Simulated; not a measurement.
## H-capped GaSb nanowire along [111], 14 atoms a period besides the caps

Levels: PBE (plane waves to 420 eV, PAW); PBE with spin-orbit coupling; r2SCAN (plane waves to 500 eV, PAW); HSE06. Unmarked values and the geometry are of the first. Mesh 1×1×4. No spin polarisation. One-dimensional cell, images about 11 Å apart. An idealised model, cut from the bulk lattice. Symmetry and one short period hold its shape; lower forms weren't sought. Values not marked SOC lack spin–orbit coupling. HSE06 ran on a 1×1×2 mesh and at PBE's edge points. Buckling under compression is shut out by symmetry and the short period.

```
Item                                                                                            Value
---------------------------------------------------------  ------------------------------------------
period along the axis (32 atoms)                                                             10.777 Å
largest distance between nuclei across the axis                                                8.09 Å
energy over the bulk GaSb and H2 molecule                       +522 meV per atom other than the caps
PBE gap                                                    2.62 eV, indirect, from Γ to the zone edge
electron mass along the axis (PBE)                                                             3.9 mₑ
hole mass along the axis (PBE)                                                                0.37 mₑ
valence and conduction edges under the vacuum level (PBE)                            5.65 and 3.03 eV
PBE+SOC gap at this geometry                                                                  2.58 eV
r2SCAN gap at this geometry                                                                   2.92 eV
HSE06 gap at this geometry                                                                    3.33 eV
axial stiffness dF/dε                                                                           11 nN
```

```
CELL_PARAMETERS angstrom
     19.50000     0.00000     0.00000
      0.00000    18.50000     0.00000
      0.00000     0.00000    10.77681
ATOMIC_POSITIONS crystal
  Ga 0.36805 0.50000 0.32172
  Sb 0.37962 0.50000 0.57463
  Ga 0.43799 0.37929 0.65679
  Sb 0.44377 0.38985 0.90848
  Ga 0.43799 0.62071 0.65679
  Sb 0.44377 0.61015 0.90848
  Ga 0.50410 0.50000 0.03216
  Sb 0.50411 0.50000 0.27474
  Ga 0.57214 0.37581 0.32172
  Sb 0.56635 0.38637 0.57463
  Ga 0.57214 0.62419 0.32172
  Sb 0.56635 0.61363 0.57463
  Ga 0.63634 0.50000 0.65679
  Sb 0.62477 0.50000 0.90848
  H  0.33628 0.57482 0.28646
  H  0.33628 0.42518 0.28646
  H  0.30021 0.50000 0.64334
  H  0.39874 0.30762 0.62680
  H  0.36359 0.38111 0.97107
  H  0.47668 0.31229 0.97107
  H  0.39874 0.69238 0.62680
  H  0.36359 0.61889 0.97107
  H  0.47668 0.68771 0.97107
  H  0.64950 0.38421 0.28647
  H  0.52656 0.30939 0.28645
  H  0.60606 0.31388 0.64334
  H  0.64950 0.61579 0.28647
  H  0.52656 0.69061 0.28645
  H  0.60606 0.68612 0.64334
  H  0.71485 0.50000 0.62680
  H  0.67204 0.43118 0.97106
  H  0.67204 0.56882 0.97106
```
